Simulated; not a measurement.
Starting geometry of a relaxation of a model of amorphous Hf18O39Ga2, as a machine-learned potential (CHGNet) left it. It is a model cell: composition and starting density were chosen by hand, and all elements were melted together.

```
CELL_PARAMETERS angstrom
      9.12047     0.00000     0.00000
      0.00000     9.12047     0.00000
      0.00000     0.00000     9.12047
ATOMIC_POSITIONS crystal
  Hf 0.09452 0.11112 0.51340
  Hf 0.93728 0.19059 0.07975
  Hf 0.63884 0.60125 0.22794
  Hf 0.08282 0.52508 0.12335
  Hf 0.80873 0.51032 0.86140
  Hf 0.53446 0.31669 0.93830
  Hf 0.16511 0.43346 0.77273
  Hf 0.24080 0.56433 0.46411
  Hf 0.87468 0.81787 0.06817
  Hf 0.94289 0.72764 0.61828
  Hf 0.29321 0.05803 0.86416
  Hf 0.44363 0.85752 0.49689
  Hf 0.42298 0.68936 0.88549
  Hf 0.20519 0.93068 0.19747
  Hf 0.57391 0.98130 0.09305
  Hf 0.44203 0.18481 0.33457
  Hf 0.57068 0.48306 0.57746
  Hf 0.91084 0.40002 0.46232
  O  0.97134 0.34360 0.23941
  O  0.07769 0.75495 0.13332
  O  0.93678 0.41509 0.70928
  O  0.04374 0.37149 0.96250
  O  0.43910 0.37505 0.43087
  O  0.12766 0.63448 0.67251
  O  0.42496 0.08384 0.54022
  O  0.44725 0.17984 0.10199
  O  0.22279 0.11414 0.33288
  O  0.88759 0.17919 0.48551
  O  0.32555 0.28154 0.83809
  O  0.14130 0.34222 0.54408
  O  0.58636 0.53087 0.83071
  O  0.24591 0.78770 0.41842
  O  0.52352 0.47516 0.09868
  O  0.51655 0.66037 0.41888
  O  0.36991 0.53463 0.66011
  O  0.71560 0.45767 0.37893
  O  0.15216 0.04395 0.70725
  O  0.78805 0.01692 0.01350
  O  0.96937 0.00724 0.22701
  O  0.53188 0.07570 0.86593
  O  0.00840 0.59545 0.42938
  O  0.83885 0.58604 0.09084
  O  0.74033 0.81689 0.25065
  O  0.66951 0.93688 0.55763
  O  0.65630 0.10821 0.28219
  O  0.62264 0.29378 0.69048
  O  0.76228 0.60137 0.62206
  O  0.33917 0.88482 0.01110
  O  0.24262 0.57230 0.94522
  O  0.13597 0.08240 0.02438
  O  0.23822 0.49575 0.25909
  O  0.75743 0.31186 0.97169
  O  0.89293 0.73090 0.85038
  O  0.43284 0.93923 0.27475
  O  0.40391 0.83454 0.72271
  O  0.96473 0.91416 0.50911
  O  0.59495 0.76481 0.02090
  Ga 0.59621 0.09426 0.66538
  Ga 0.80192 0.99387 0.38911
```

Method: PBE, scalar-relativistic without spin-orbit coupling (plane waves to 420 eV, PAW). Sampling: the zone centre alone; Fermi-Dirac width 0.02 eV; no spin polarisation. The cell may change its shape at fixed volume.

Neighbours within Hf-Hf 3.34 Å, Hf-O 2.88 Å, Hf-Ga 3.01 Å, O-O 1.58 Å, O-Ga 2.26 Å, Ga-Ga 2.68 Å count as bonded. Two cations that share two anions don't count as bonded, nor two that share one unless they lie closer than Hf-Hf 3.25 Å, Hf-Ga 2.93 Å, Ga-Ga 2.61 Å.

**Question.** What does the relaxation do?

**Answer.** The energy falls by 36 meV/atom in 33 steps, and the largest force component goes from 0.47 to 0.012 eV/Å. The calculation finished and met its thresholds. Stress components of up to 2.4 GPa stay. Mean coordination at one set of cut-offs (metal atoms count anions alone where O, N, F or Cl are present): Hf 6.56 to 6.72, O 3.28 to 3.33, Ga 5.00 to 4.50.

**Question.** Which 6 atoms move most, and how (Å, apart from the cell's own change and a common shift)?

**Answer.** 
```tsv
atom	dx	dy	dz
O35	1.13	1.49	0.12
O55	-0.96	0.50	0.00
O24	0.88	-0.43	0.06
O46	0.51	0.20	-0.78
O37	-0.31	0.81	0.32
O33	0.02	-0.66	0.59
```
